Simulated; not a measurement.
**Convergence study of the plane-wave cutoff for CuZn (P4mm, 2 atoms in the cell)**

```xyz
2
Lattice="2.9411 0.0000 0.0000 0.0000 2.9411 0.0000 0.0000 0.0000 2.9411" Properties=species:S:1:pos:R:3 pbc="T T T"
Zn     1.4706     1.4706     1.5206
Cu     0.0000     0.0000     0.0000
```

Level of theory: PBE (plane waves, PAW).

Base settings: basis.ecutwfc = 420 eV; kpoints.mp_grid.grid = 11 11 11; hamiltonian.xc = pbe; hamiltonian.pseudopotentials = {kind: paw} (the program's default PAW files); scf.occupations.method = gaussian; scf.occupations.width = 0.1 eV.

The second cell is the first with its lattice scaled by 0.98.

The mesh stays at the base's, so the ladder's end is converged at best in this setting alone.

The first pressure column holds the program's estimate of the finite-basis (Pulay) stress, which hides part of the cutoff error; the other is without it.

Only quantities that move along the ladder and can be compared are tabulated.

The count of work is k-points × plane waves × bands × iterations; it is no time. 

The starting cell has typed, rounded lattice constants, without a prior relaxation at this level. Its lattice was rescaled by up to half a per cent. One atom was moved a little off its site on purpose. Spin polarisation is off.

```csv
basis.ecutwfc,free energy less the last step's (meV/atom),energy of the compressed cell less the first (meV/atom),pressure (GPa),pressure without the Pulay estimate (GPa),largest difference of a force vector from the last step's (eV/Å),count of work / last
145 eV,71987.32,-128.20,101.99,-3022.64,0.041,0.14
170 eV,30012.20,153.10,8.16,-1441.83,0.489,0.088
190 eV,15361.33,-1.70,4.12,-820.44,0.162,0.11
210 eV,7782.92,50.68,2.30,-468.64,0.024,0.11
230 eV,3897.80,29.20,6.34,-267.04,0.096,0.13
250 eV,1829.90,31.02,3.55,-144.47,0.083,0.16
295 eV,267.10,43.40,5.67,-27.25,0.022,0.14
335 eV,28.81,36.54,3.14,-1.41,0.012,0.20
380 eV,5.15,33.12,2.85,2.54,0.002,0.23
420 eV,3.03,33.01,2.80,2.65,0.001,0.26
460 eV,1.50,32.85,2.77,2.65,0.000,0.32
505 eV,0.53,32.76,2.75,2.70,0.000,0.37
565 eV,0.23,32.71,2.74,2.73,0.000,0.40
630 eV,0.15,32.69,2.74,2.73,0.000,0.50
735 eV,0.08,32.69,2.74,2.74,0.000,0.64
840 eV,0.04,32.69,2.74,2.74,0.000,0.73
1010 eV,0.00,32.68,2.74,2.74,0.000,1.0
```

Coarsest basis.ecutwfc that holds the forces within 0.02 eV/Å of the last step, with all finer ones: 335 eV, at 0.20 of the last step's count of work; the step before is off by 0.022 eV/Å.

Coarsest basis.ecutwfc that holds the pressure without the Pulay estimate within 0.1 GPa of the last step, with all finer ones: 420 eV, at 0.26 of the last step's count of work; the step before is off by 0.20 GPa.

Coarsest basis.ecutwfc that holds the free energy within 2 meV/atom of the last step, with all finer ones: 460 eV, at 0.32 of the last step's count of work; the step before is off by 3.0 meV/atom.

The energy difference between the two cells stays within 1 meV/atom of the last step's from 380 eV on, the total only from 505 eV on: much of the error is common to both cells and cancels.

At the lowest cutoff the pressure without the Pulay estimate lies 3030 GPa under the last step's, the usual sign of Pulay stress in an incomplete plane-wave basis.

Keys are those of the program.
